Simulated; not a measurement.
The parent structure is YN in the rock salt structure (space group Fm-3m, No. 225; a = 4.9058 Å). Axes: x, y, z lie along the cube axes.

Computed with an electronic-structure code, PBE, PAW, cutoff 420 eV, no spin-orbit coupling.

For the base:

* **Electron mass**: 1.3 mₑ along k, 0.11 mₑ across (at X)
* **Valley order**: X along ⟨100⟩ 0.21 eV

The change: tensor shear ε_xy = +0.29 % (engineering shear γ = 0.0058); the atoms relax in the strained cell.

Problem. Estimate the effect on the electron mass and valley order.

Solution. The electron mass remains 1.3 mₑ along k, 0.11 mₑ across (at X); the valley order (the lowest conduction-band minima on the path, energy above the VBM, named in the base's zone) goes from X along ⟨100⟩ 0.21 eV to X along [001] 0.20 eV; X along [100] 0.20 eV.

The levels and masses belong to the bands next to the band gap. Masses are band curvatures over ±0.01 Å⁻¹ around the edge. Along k means along the line from Γ to the band edge. Whether these cells are dynamically stable was not tested.
